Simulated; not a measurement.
The reference is InAs in the zinc blende structure (space group F-43m, No. 216; a = 6.186 Å). Axes: x, y, z lie along the cube axes.

(Cell as relaxed with PBE.)

Levels (PAW): PBE (420 eV, without spin-orbit coupling); r2SCAN (500 eV, no spin-orbit coupling).

Each level relaxes its own structure.

```csv
base,PBE,r2SCAN
volume per atom,29.59 Å³,28.50 Å³
lattice parameter a,11.690 bohr,11.545 bohr
band gap,zero,0.08 eV
```

It is then changed as follows: strain tensor (xx, yy, zz, yz, xz, xy) = (−1.85, −2.70, +0.20, −0.47, +1.34, −0.47) %, atoms relaxed at fixed cell.

| quantity | PBE | r2SCAN |
|---|---|---|
| pressure (mean of the normal stresses, compression positive) | 2.4 GPa | (withheld) |
| largest internal atomic displacement | 0.016 Å | (withheld) |
| shortest interatomic distance | 4.975 bohr | (withheld) |

Q: What does r2SCAN give?

A: 
- pressure (mean of the normal stresses, compression positive), r2SCAN: 2.8 GPa
- largest internal atomic displacement, r2SCAN: 0.016 Å
- shortest interatomic distance, r2SCAN: 4.914 bohr

PBE's pressure lies 0.4 GPa below r2SCAN's; PBE's shortest interatomic distance lies 0.061 bohr above r2SCAN's (1.2 %); the two agree on the largest internal atomic displacement. Neither level is exact; r2SCAN is the comparison here, not a measurement.

Whether these cells are dynamically stable was not tested. All final runs are without spin polarisation. Gaps under 0.05 eV, about the width of the smearing, are given as zero. The zero or small gap of InAs can change with the level of theory.
